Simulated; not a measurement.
Consider this model of amorphous Zr29O58 on rock-salt TiN (111). Atoms 1 to 72 are the crystal's; the lateral cell is the crystal's, and c was relaxed. No test for moments was run.

```
CELL_PARAMETERS angstrom
      9.00904     0.00000     0.00000
      0.00000    10.40274     0.00000
      0.00000     0.00000    20.11941
ATOMIC_POSITIONS crystal
  N  0.16723 0.07626 0.01806
  N  0.00058 0.33531 0.01988
  N  0.17161 0.58071 0.01540
  N  0.99033 0.82866 0.01015
  N  0.50193 0.07585 0.01071
  N  0.34030 0.33058 0.01257
  N  0.49562 0.57930 0.01823
  N  0.33237 0.82909 0.01280
  N  0.84206 0.09413 0.01195
  N  0.67545 0.33222 0.01160
  N  0.82824 0.58952 0.01744
  N  0.66754 0.82777 0.01639
  N  0.99874 0.99708 0.13549
  N  0.16763 0.24788 0.13401
  N  0.99941 0.49995 0.13440
  N  0.16473 0.74925 0.13536
  N  0.33410 0.99776 0.13451
  N  0.50124 0.24573 0.13240
  N  0.33296 0.49851 0.13385
  N  0.49958 0.75059 0.13572
  N  0.66702 0.99756 0.13453
  N  0.83351 0.24722 0.13399
  N  0.66850 0.49990 0.13491
  N  0.83350 0.75090 0.13598
  N  0.16302 0.41555 0.25416
  N  0.99846 0.16484 0.25693
  N  0.16612 0.91646 0.26124
  N  0.99870 0.66587 0.25989
  N  0.49937 0.41403 0.25197
  N  0.33396 0.16459 0.25523
  N  0.49854 0.91768 0.25950
  N  0.33248 0.66715 0.25725
  N  0.83389 0.41483 0.25623
  N  0.66588 0.16259 0.25638
  N  0.83241 0.91485 0.26069
  N  0.66618 0.66800 0.25747
  Ti 0.00421 0.16866 0.07539
  Ti 0.16733 0.41502 0.07023
  Ti 0.99855 0.66431 0.07302
  Ti 0.16752 0.91567 0.07721
  Ti 0.32766 0.16530 0.07043
  Ti 0.50945 0.41298 0.07427
  Ti 0.33800 0.66882 0.07475
  Ti 0.50364 0.91375 0.07090
  Ti 0.67504 0.15821 0.07123
  Ti 0.83154 0.42446 0.07218
  Ti 0.65800 0.66346 0.07366
  Ti 0.83095 0.91468 0.07199
  Ti 0.16648 0.07875 0.19664
  Ti 0.99978 0.33284 0.19469
  Ti 0.16349 0.58459 0.19630
  Ti 0.00007 0.83229 0.20054
  Ti 0.49898 0.08203 0.19547
  Ti 0.33162 0.33079 0.19424
  Ti 0.49933 0.58153 0.19493
  Ti 0.33177 0.83188 0.19748
  Ti 0.83330 0.07952 0.19745
  Ti 0.66809 0.33042 0.19429
  Ti 0.83216 0.58374 0.19746
  Ti 0.66542 0.83336 0.19681
  Ti 0.99779 0.00523 0.31994
  Ti 0.16783 0.24719 0.31028
  Ti 0.00066 0.49878 0.31398
  Ti 0.16569 0.74855 0.31689
  Ti 0.32991 0.00438 0.31630
  Ti 0.50189 0.25191 0.30920
  Ti 0.33198 0.49626 0.30663
  Ti 0.50404 0.75010 0.31571
  Ti 0.67121 0.99725 0.31944
  Ti 0.82763 0.24705 0.31426
  Ti 0.66040 0.49709 0.30995
  Ti 0.82921 0.74874 0.31908
  Zr 0.00846 0.51105 0.56332
  Zr 0.46058 0.22679 0.45431
  Zr 0.15920 0.74069 0.94746
  Zr 0.66376 0.50230 0.65486
  Zr 0.39052 0.84717 0.47965
  Zr 0.68962 0.73499 0.54874
  Zr 0.18479 0.21618 0.83172
  Zr 0.17702 0.70091 0.67423
  Zr 0.08546 0.53268 0.83295
  Zr 0.07893 0.25651 0.45790
  Zr 0.39063 0.96131 0.93468
  Zr 0.70686 0.03147 0.82938
  Zr 0.97080 0.93738 0.72584
  Zr 0.53430 0.21733 0.69148
  Zr 0.02679 0.79412 0.48653
  Zr 0.50674 0.24263 0.94894
  Zr 0.34466 0.49874 0.95089
  Zr 0.79431 0.73110 0.94362
  Zr 0.90619 0.24555 0.69022
  Zr 0.86034 0.28062 0.94629
  Zr 0.33764 0.53925 0.45150
  Zr 0.67020 0.45345 0.82823
  Zr 0.33806 0.97860 0.72571
  Zr 0.73005 0.46853 0.45749
  Zr 0.58853 0.75442 0.78204
  Zr 0.23680 0.38574 0.68923
  Zr 0.77219 0.06538 0.55076
  Zr 0.16336 0.07408 0.58806
  Zr 0.00464 0.00518 0.94956
  O  0.18523 0.38765 0.87982
  O  0.60482 0.56847 0.74979
  O  0.71176 0.18236 0.63018
  O  0.22909 0.69598 0.49087
  O  0.34264 0.84038 0.37986
  O  0.15020 0.03478 0.77126
  O  0.95078 0.05080 0.64129
  O  0.54012 0.05780 0.75118
  O  0.88549 0.43901 0.64537
  O  0.66460 0.33563 0.37561
  O  0.88365 0.63586 0.49262
  O  0.16778 0.42855 0.49458
  O  0.70261 0.33581 0.73596
  O  0.00622 0.16480 0.88658
  O  0.75624 0.86699 0.75768
  O  0.18034 0.57539 0.37174
  O  0.87213 0.42773 0.86598
  O  0.48979 0.57418 0.37013
  O  0.86042 0.10361 0.76182
  O  0.85002 0.88175 0.53114
  O  0.02338 0.70111 0.59593
  O  0.66213 0.83198 0.37175
  O  0.20644 0.54871 0.74487
  O  0.19670 0.92751 0.51923
  O  0.98427 0.67106 0.88694
  O  0.20414 0.52694 0.61888
  O  0.15538 0.10174 0.37766
  O  0.52519 0.89609 0.85551
  O  0.18509 0.91543 0.89676
  O  0.34662 0.26015 0.75336
  O  0.00504 0.82598 0.38553
  O  0.66815 0.65017 0.86402
  O  0.82979 0.92208 0.88989
  O  0.38888 0.78963 0.72782
  O  0.50697 0.68028 0.49050
  O  0.36531 0.09839 0.64350
  O  0.64688 0.16715 0.49463
  O  0.35526 0.13983 0.88447
  O  0.50245 0.41114 0.48083
  O  0.65898 0.70146 0.64345
  O  0.10740 0.26175 0.63209
  O  0.33104 0.33297 0.37620
  O  0.17712 0.90705 0.65741
  O  0.46708 0.39303 0.65260
  O  0.26783 0.62710 0.87595
  O  0.68258 0.19896 0.87862
  O  0.05742 0.32929 0.75771
  O  0.27574 0.18011 0.50710
  O  0.68814 0.52709 0.55598
  O  0.83219 0.08577 0.37031
  O  0.56388 0.91148 0.53717
  O  0.00218 0.32972 0.37003
  O  0.81755 0.56720 0.37308
  O  0.02557 0.74920 0.73906
  O  0.97990 0.12491 0.51868
  O  0.49125 0.09340 0.37606
  O  0.50044 0.41100 0.88410
  O  0.89482 0.37042 0.49705
```

Level of theory: PBE, scalar-relativistic without spin-orbit coupling (plane waves to 420 eV, PAW).

The film was packed at random, melted and quenched on the CHGNet potential while the crystal's atoms were held, annealed with the faces free, and all was then relaxed with DFT. O and N atoms were pushed apart under 1.9 Å during the dynamics, to hinder bonds among them. The hot cell started wider than the set density and was brought back towards it in steps. It is the lowest in DFT energy of 8 quenches. It is a model cell: composition and starting density were chosen by hand. No dispersion term was used.

Cut-offs for bonds: N-N 1.70 Å, N-Ti 2.42 Å, N-Zr 2.56 Å, N-O 1.64 Å, Ti-Ti 3.12 Å, Ti-Zr 3.27 Å, Ti-O 2.42 Å, Zr-Zr 3.41 Å, Zr-O 2.72 Å, O-O 1.58 Å. Two cations that share two anions don't count as bonded, nor two that share one unless they lie closer than Ti-Ti 3.04 Å, Ti-Zr 3.18 Å, Zr-Zr 3.32 Å.

Question: Which bonds join crystal and film, and how many per nm² of interface (two interfaces a cell)?

Answer: Ti-O: 36 (19.2 per nm²), N-Zr: 20 (10.7 per nm²).

Question: Give the coordination and bond lengths of the film's atoms.

Answer: 
| Property | Result |
|---|---|
| Mean coordination of Zr by anions | 5.93 (5 with 5, 21 with 6, 3 with 7) |
| Mean coordination of O | 3.24 (3 with 2, 40 with 3, 13 with 4, 2 with 5) |
| Mean Zr-O bond | 2.147 Å (spread 0.123 Å, 152 counted) |
| Bond angle at Zr | mean 103.6°, spread 29.2° |
| Bond angle at O | mean 111.4°, spread 20.2° |
